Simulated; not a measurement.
## bcc W: the defect Fe on the W site

Computed with PBE, PAW (plane waves to 420 eV). Details: 54-site cell; 4×4×4 shifted k-points; start: the W site; no spin–orbit coupling; no Hubbard U; energies good to tenths of an eV; the relaxation kept the symmetry of the starting site.

Neighbours after relaxation, in Å: of the Fe atom: W 2.74, W 2.74, W 2.74, W 2.74, W 2.74, W 2.74, W 2.74, W 2.74 (the shell may go on).

Formation energies E_f are those of the neutral cell. Chemical conditions: impurity bounded by its compound with the host (Δμ(W) = 0.00 eV, Δμ(Fe) = -0.056 eV, bounded by Fe2W (P6_3/mmc); only phases computed here count, gases as isolated molecules at 0 K). Reference phases: Fe: bcc Fe, ferromagnetic, W: bcc W.

```json
[
 {"charge": "0", "moment (μB)": "2.8", "largest move off a lattice site (Å)": "0.02", "E_f, impurity bounded by its compound with the host (eV)": "0.68"}
]
```

The host is a metal, so the moment needn't be a whole number, and the defect has no charge transition levels in a gap. Only one starting moment was tried, 3 μB on Fe.

All states together cost about 30 core-minutes (a rough figure).
